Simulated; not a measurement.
Terminations of the (510) surface of germanium, measured from the surface '2 pairs of surface atoms bonded, H on every dangling bond'. Atoms come from or go to: Cl: ½ Cl2(g), H: ½ H2(g). ΔE is the energy of forming the row's surface from that one (negative: more stable at these reservoirs); the vacuum level's shift is aligned on the shared bottom. No zero-point or thermal terms. These are constructed structures in small cells; real faces may alloy, dewet or reconstruct in larger ones, and not all known structures of the face are among them. Slabs of about 13 Å with all that they carry, Fermi-Dirac smearing of 0.025 eV. Bottom of the slabs: built like the top, H on every dangling bond, free. Relaxed from the named starts with such symmetry as they have, on meshes of like density; energies extrapolated to zero smearing; no spin-orbit coupling, no U. Spin-polarised runs, if any, are marked in brackets, and their order is one that fits the cell; the others ran without spin. Where a second, spin-polarised start was run, the lower counts. A dash marks a value that is undefined for that row (no clear gap, or no work function of a gapped slab) or was not read reliably on its mesh.

These are PBE (plane waves to 420 eV, PAW) values and carry that method's errors.

| surface | atoms added per 1x1 | ΔE per 1x1 (eV) | shift of the vacuum level (eV) | work function (eV) |
|---|---|---|---|---|
| 2 pairs of surface atoms bonded, H on 5 of 6 dangling bonds, none on a paired Ge at depth 0.6 Å [spin, 1.0 μB a cell] | -1 H | 0.71 | 0.02 | – |
| unpaired: 0 pairs of surface atoms bonded, H on every dangling bond | +4 H | 0.17 | 0.01 | – |
| 2 pairs of surface atoms bonded, H on all but both atoms of one pair (paired Ge at depth 0.0 Å) [spin start, no net moment] | -2 H | ___ | -0.03 | – |
| 2 pairs of surface atoms bonded, Cl on both atoms of one pair (paired Ge at depth 0.0 Å), H elsewhere | +2 Cl, -2 H | ___ | 0.80 | – |
| 2 pairs of surface atoms bonded, no caps | -6 H | 3.01 | 0.06 | 4.68 |
| 2 pairs of surface atoms bonded, Cl on a paired Ge at depth 0.6 Å, H on the other 5 dangling bonds | +1 Cl, -1 H | ___ | 0.41 | – |
| 2 pairs of surface atoms bonded, H on every dangling bond | none | 0.00 | 0.00 | – |

Problem. Some entries are withheld; supply them.

Solution. 
- 2 pairs of surface atoms bonded, H on all but both atoms of one pair (paired Ge at depth 0.0 Å) [spin start, no net moment], ΔE per 1x1 (eV): 0.99
- 2 pairs of surface atoms bonded, Cl on both atoms of one pair (paired Ge at depth 0.0 Å), H elsewhere, ΔE per 1x1 (eV): -2.93
- 2 pairs of surface atoms bonded, Cl on a paired Ge at depth 0.6 Å, H on the other 5 dangling bonds, ΔE per 1x1 (eV): -1.51
